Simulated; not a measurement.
Start of a relaxation of tetragonal BaTiO3 (1 0 0) on silicon (1 1 0) (film strained to the substrate, started from cuts of the bulks and a machine-learned relaxation), prepared with a machine-learned potential:

```yaml
crystal:
  lattice:
    - [3.86787, 0.00000, -0.00073]
    - [3.86787, 16.41000, -0.04345]
    - [1.92912, 2.20923, 26.98007]
  atoms:
    - { symbol: Si, position: [0.55900, 0.16051, 0.13542] }
    - { symbol: Si, position: [0.24499, 0.48293, 0.11463] }
    - { symbol: Si, position: [0.90268, 0.82511, 0.11959] }
    - { symbol: Si, position: [0.98368, 0.23934, 0.12702] }
    - { symbol: Si, position: [0.65963, 0.56656, 0.11907] }
    - { symbol: Si, position: [0.31776, 0.90758, 0.12460] }
    - { symbol: Si, position: [0.24456, 0.01525, 0.06270] }
    - { symbol: Si, position: [0.95604, 0.30589, 0.04637] }
    - { symbol: Si, position: [0.58780, 0.67142, 0.05659] }
    - { symbol: Si, position: [0.66286, 0.09555, 0.06448] }
    - { symbol: Si, position: [0.36980, 0.39261, 0.04013] }
    - { symbol: Si, position: [0.01203, 0.75191, 0.04770] }
    - { symbol: Si, position: [0.51436, 0.13679, 0.27092] }
    - { symbol: Si, position: [0.18478, 0.47010, 0.26316] }
    - { symbol: Si, position: [0.85372, 0.80160, 0.26332] }
    - { symbol: Si, position: [0.93197, 0.22027, 0.26880] }
    - { symbol: Si, position: [0.60219, 0.55311, 0.26240] }
    - { symbol: Si, position: [0.26917, 0.88391, 0.26777] }
    - { symbol: Si, position: [0.21012, 0.97772, 0.19816] }
    - { symbol: Si, position: [0.87224, 0.31577, 0.19610] }
    - { symbol: Si, position: [0.54754, 0.64392, 0.18998] }
    - { symbol: Si, position: [0.62618, 0.06000, 0.20144] }
    - { symbol: Si, position: [0.29251, 0.39783, 0.19123] }
    - { symbol: Si, position: [0.96304, 0.72853, 0.19024] }
    - { symbol: Si, position: [0.46367, 0.11636, 0.41421] }
    - { symbol: Si, position: [0.13360, 0.45032, 0.40651] }
    - { symbol: Si, position: [0.79934, 0.78612, 0.40505] }
    - { symbol: Si, position: [0.88041, 0.20024, 0.41289] }
    - { symbol: Si, position: [0.55228, 0.53278, 0.40467] }
    - { symbol: Si, position: [0.21419, 0.86821, 0.41076] }
    - { symbol: Si, position: [0.15643, 0.96042, 0.34012] }
    - { symbol: Si, position: [0.82383, 0.29293, 0.33987] }
    - { symbol: Si, position: [0.49348, 0.62657, 0.33389] }
    - { symbol: Si, position: [0.57240, 0.04348, 0.34184] }
    - { symbol: Si, position: [0.24263, 0.37608, 0.33597] }
    - { symbol: Si, position: [0.91028, 0.70970, 0.33421] }
    - { symbol: Si, position: [0.40479, 0.10500, 0.55473] }
    - { symbol: Si, position: [0.08119, 0.44535, 0.54484] }
    - { symbol: Si, position: [0.76654, 0.75652, 0.54236] }
    - { symbol: Si, position: [0.81899, 0.18799, 0.55933] }
    - { symbol: Si, position: [0.49895, 0.52451, 0.55069] }
    - { symbol: Si, position: [0.18619, 0.83293, 0.55117] }
    - { symbol: Si, position: [0.10716, 0.93820, 0.48622] }
    - { symbol: Si, position: [0.76647, 0.27957, 0.48207] }
    - { symbol: Si, position: [0.44835, 0.60627, 0.47544] }
    - { symbol: Si, position: [0.52218, 0.02260, 0.48621] }
    - { symbol: Si, position: [0.18626, 0.36154, 0.47952] }
    - { symbol: Si, position: [0.86875, 0.68757, 0.47170] }
    - { symbol: Ba, position: [0.52565, 0.91352, 0.71737] }
    - { symbol: Ba, position: [0.28089, 0.16837, 0.70550] }
    - { symbol: Ba, position: [0.01292, 0.42801, 0.72533] }
    - { symbol: Ba, position: [0.77556, 0.66650, 0.72391] }
    - { symbol: Ti, position: [0.94985, 0.02757, 0.63150] }
    - { symbol: Ti, position: [0.67408, 0.32429, 0.64633] }
    - { symbol: Ti, position: [0.44446, 0.55697, 0.64436] }
    - { symbol: Ti, position: [0.19795, 0.78842, 0.64781] }
    - { symbol: O, position: [0.75978, 0.21337, 0.61905] }
    - { symbol: O, position: [0.52845, 0.43480, 0.65279] }
    - { symbol: O, position: [0.29153, 0.67613, 0.64940] }
    - { symbol: O, position: [0.04665, 0.92135, 0.64405] }
    - { symbol: O, position: [0.89588, 0.05386, 0.69549] }
    - { symbol: O, position: [0.63741, 0.29552, 0.72447] }
    - { symbol: O, position: [0.39292, 0.54054, 0.73281] }
    - { symbol: O, position: [0.14439, 0.78987, 0.72381] }
    - { symbol: O, position: [0.43671, 0.04880, 0.61351] }
    - { symbol: O, position: [0.14981, 0.31313, 0.65371] }
    - { symbol: O, position: [0.91002, 0.55478, 0.65365] }
    - { symbol: O, position: [0.66525, 0.80026, 0.65034] }
    - { symbol: Ba, position: [0.45553, 0.90531, 0.87504] }
    - { symbol: Ba, position: [0.21321, 0.14509, 0.87906] }
    - { symbol: Ba, position: [0.96776, 0.39325, 0.89184] }
    - { symbol: Ba, position: [0.70975, 0.65675, 0.87591] }
    - { symbol: Ti, position: [0.85872, 0.04266, 0.79457] }
    - { symbol: Ti, position: [0.61858, 0.28466, 0.79213] }
    - { symbol: Ti, position: [0.36318, 0.53729, 0.80284] }
    - { symbol: Ti, position: [0.10594, 0.79389, 0.79801] }
    - { symbol: O, position: [0.74717, 0.15693, 0.79100] }
    - { symbol: O, position: [0.50510, 0.39171, 0.80747] }
    - { symbol: O, position: [0.24898, 0.65020, 0.80379] }
    - { symbol: O, position: [0.99350, 0.90834, 0.79274] }
    - { symbol: O, position: [0.83802, 0.02995, 0.86009] }
    - { symbol: O, position: [0.58305, 0.25292, 0.91681] }
    - { symbol: O, position: [0.33875, 0.51924, 0.88423] }
    - { symbol: O, position: [0.07747, 0.78312, 0.87194] }
    - { symbol: O, position: [0.37267, 0.03504, 0.78167] }
    - { symbol: O, position: [0.12282, 0.27216, 0.80940] }
    - { symbol: O, position: [0.87381, 0.52262, 0.80898] }
    - { symbol: O, position: [0.61686, 0.78198, 0.79830] }
    - { symbol: Ti, position: [0.81411, 0.98586, 0.98348] }
    - { symbol: Ti, position: [0.60150, 0.20539, 0.97900] }
    - { symbol: Ti, position: [0.31578, 0.53391, 0.95237] }
    - { symbol: Ti, position: [0.06973, 0.76692, 0.94877] }
    - { symbol: O, position: [0.71882, 0.09729, 0.95544] }
    - { symbol: O, position: [0.37412, 0.41903, 0.97866] }
    - { symbol: O, position: [0.16483, 0.65576, 0.94744] }
    - { symbol: O, position: [0.91424, 0.90545, 0.94470] }
    - { symbol: O, position: [0.31158, 0.97886, 0.00260] }
    - { symbol: O, position: [0.05281, 0.23993, 0.99736] }
    - { symbol: O, position: [0.77917, 0.53317, 0.95629] }
    - { symbol: O, position: [0.53572, 0.78146, 0.94725] }
```

The numbers are results of PBE (plane waves to 420 eV, PAW), not measurements. No spin–orbit coupling; the runs are not spin-polarised. Its k-point mesh 6×2×1, Fermi–Dirac width 0.05 eV.

Held fixed: cell quantities a, b, gamma; free forces relaxed under 0.04 eV/Å.

### Question
What does it relax into, and how much energy is released?

### Answer
The energy falls by 2.443 eV, and the end has space group P1.

```yaml
crystal:
  lattice:
    - [3.86787, 0.00003, 0.00508]
    - [3.86792, 16.40961, -0.11950]
    - [1.96981, 2.07610, 27.56617]
  atoms:
    - { symbol: Si, position: [0.57288, 0.14571, 0.13661] }
    - { symbol: Si, position: [0.26240, 0.46658, 0.11758] }
    - { symbol: Si, position: [0.91501, 0.81208, 0.12156] }
    - { symbol: Si, position: [0.99626, 0.22610, 0.12915] }
    - { symbol: Si, position: [0.67624, 0.55124, 0.12061] }
    - { symbol: Si, position: [0.32972, 0.89574, 0.12460] }
    - { symbol: Si, position: [0.24982, 0.00632, 0.06528] }
    - { symbol: Si, position: [0.96481, 0.29778, 0.05131] }
    - { symbol: Si, position: [0.58666, 0.66778, 0.06778] }
    - { symbol: Si, position: [0.66698, 0.09036, 0.06293] }
    - { symbol: Si, position: [0.38035, 0.38430, 0.04585] }
    - { symbol: Si, position: [0.02273, 0.74158, 0.04844] }
    - { symbol: Si, position: [0.52424, 0.12584, 0.26880] }
    - { symbol: Si, position: [0.19066, 0.46261, 0.26318] }
    - { symbol: Si, position: [0.86355, 0.78995, 0.26255] }
    - { symbol: Si, position: [0.94297, 0.20919, 0.26489] }
    - { symbol: Si, position: [0.60754, 0.54553, 0.26353] }
    - { symbol: Si, position: [0.27888, 0.87295, 0.26573] }
    - { symbol: Si, position: [0.22131, 0.96601, 0.19704] }
    - { symbol: Si, position: [0.88287, 0.30503, 0.19627] }
    - { symbol: Si, position: [0.55929, 0.63165, 0.19057] }
    - { symbol: Si, position: [0.63779, 0.04730, 0.20120] }
    - { symbol: Si, position: [0.30245, 0.38708, 0.19317] }
    - { symbol: Si, position: [0.97471, 0.71644, 0.19019] }
    - { symbol: Si, position: [0.47065, 0.10946, 0.40737] }
    - { symbol: Si, position: [0.13770, 0.44275, 0.40231] }
    - { symbol: Si, position: [0.79890, 0.77937, 0.40510] }
    - { symbol: Si, position: [0.88940, 0.19259, 0.40329] }
    - { symbol: Si, position: [0.55498, 0.52490, 0.40240] }
    - { symbol: Si, position: [0.21435, 0.86290, 0.40888] }
    - { symbol: Si, position: [0.16544, 0.94946, 0.33647] }
    - { symbol: Si, position: [0.83153, 0.28527, 0.33367] }
    - { symbol: Si, position: [0.49639, 0.61992, 0.33418] }
    - { symbol: Si, position: [0.58152, 0.03285, 0.33785] }
    - { symbol: Si, position: [0.24891, 0.36829, 0.33244] }
    - { symbol: Si, position: [0.91348, 0.70290, 0.33410] }
    - { symbol: Si, position: [0.40957, 0.10723, 0.54742] }
    - { symbol: Si, position: [0.07289, 0.42782, 0.54448] }
    - { symbol: Si, position: [0.73708, 0.78032, 0.52268] }
    - { symbol: Si, position: [0.82570, 0.19225, 0.54445] }
    - { symbol: Si, position: [0.49138, 0.51319, 0.54497] }
    - { symbol: Si, position: [0.16371, 0.84019, 0.54958] }
    - { symbol: Si, position: [0.10813, 0.93735, 0.48103] }
    - { symbol: Si, position: [0.77401, 0.27233, 0.47034] }
    - { symbol: Si, position: [0.43925, 0.59738, 0.47287] }
    - { symbol: Si, position: [0.52410, 0.02266, 0.48005] }
    - { symbol: Si, position: [0.18866, 0.35488, 0.47369] }
    - { symbol: Si, position: [0.86107, 0.67791, 0.47039] }
    - { symbol: Ba, position: [0.52819, 0.91011, 0.72074] }
    - { symbol: Ba, position: [0.25238, 0.18923, 0.72075] }
    - { symbol: Ba, position: [0.02257, 0.42905, 0.71971] }
    - { symbol: Ba, position: [0.77839, 0.66355, 0.72648] }
    - { symbol: Ti, position: [0.94245, 0.03834, 0.63072] }
    - { symbol: Ti, position: [0.78597, 0.34938, 0.61773] }
    - { symbol: Ti, position: [0.45533, 0.55822, 0.63457] }
    - { symbol: Ti, position: [0.20195, 0.78571, 0.65178] }
    - { symbol: O, position: [0.74978, 0.25577, 0.58791] }
    - { symbol: O, position: [0.54121, 0.44363, 0.65052] }
    - { symbol: O, position: [0.29905, 0.67500, 0.65010] }
    - { symbol: O, position: [0.03352, 0.93721, 0.65208] }
    - { symbol: O, position: [0.86484, 0.09089, 0.68408] }
    - { symbol: O, position: [0.61973, 0.30983, 0.74292] }
    - { symbol: O, position: [0.39920, 0.53552, 0.74274] }
    - { symbol: O, position: [0.14547, 0.78903, 0.72094] }
    - { symbol: O, position: [0.43828, 0.05439, 0.60440] }
    - { symbol: O, position: [0.13810, 0.31410, 0.65473] }
    - { symbol: O, position: [0.91698, 0.55978, 0.64753] }
    - { symbol: O, position: [0.66514, 0.80154, 0.64948] }
    - { symbol: Ba, position: [0.45122, 0.90933, 0.87434] }
    - { symbol: Ba, position: [0.21075, 0.14646, 0.87882] }
    - { symbol: Ba, position: [0.95133, 0.40391, 0.89489] }
    - { symbol: Ba, position: [0.70182, 0.66009, 0.87940] }
    - { symbol: Ti, position: [0.85370, 0.04637, 0.79744] }
    - { symbol: Ti, position: [0.59994, 0.29796, 0.80628] }
    - { symbol: Ti, position: [0.36129, 0.53885, 0.80738] }
    - { symbol: Ti, position: [0.10389, 0.79457, 0.80205] }
    - { symbol: O, position: [0.74105, 0.16022, 0.79746] }
    - { symbol: O, position: [0.48601, 0.40281, 0.82474] }
    - { symbol: O, position: [0.24325, 0.65383, 0.80763] }
    - { symbol: O, position: [0.99260, 0.90979, 0.79185] }
    - { symbol: O, position: [0.83717, 0.02998, 0.86065] }
    - { symbol: O, position: [0.57183, 0.26034, 0.92255] }
    - { symbol: O, position: [0.32629, 0.52526, 0.89787] }
    - { symbol: O, position: [0.06815, 0.79089, 0.86953] }
    - { symbol: O, position: [0.36859, 0.04015, 0.78101] }
    - { symbol: O, position: [0.10941, 0.27933, 0.82324] }
    - { symbol: O, position: [0.86494, 0.52839, 0.81874] }
    - { symbol: O, position: [0.61477, 0.78440, 0.79631] }
    - { symbol: Ti, position: [0.80274, 0.99606, 0.98455] }
    - { symbol: Ti, position: [0.59913, 0.20334, 0.98005] }
    - { symbol: Ti, position: [0.28447, 0.54698, 0.96080] }
    - { symbol: Ti, position: [0.06052, 0.77905, 0.95215] }
    - { symbol: O, position: [0.71691, 0.10072, 0.95077] }
    - { symbol: O, position: [0.35210, 0.43766, 0.99311] }
    - { symbol: O, position: [0.14772, 0.66930, 0.94970] }
    - { symbol: O, position: [0.90444, 0.91284, 0.94669] }
    - { symbol: O, position: [0.30935, 0.97799, 0.00586] }
    - { symbol: O, position: [0.05399, 0.23626, 0.00190] }
    - { symbol: O, position: [0.75129, 0.55385, 0.96837] }
    - { symbol: O, position: [0.52239, 0.79099, 0.94560] }
```
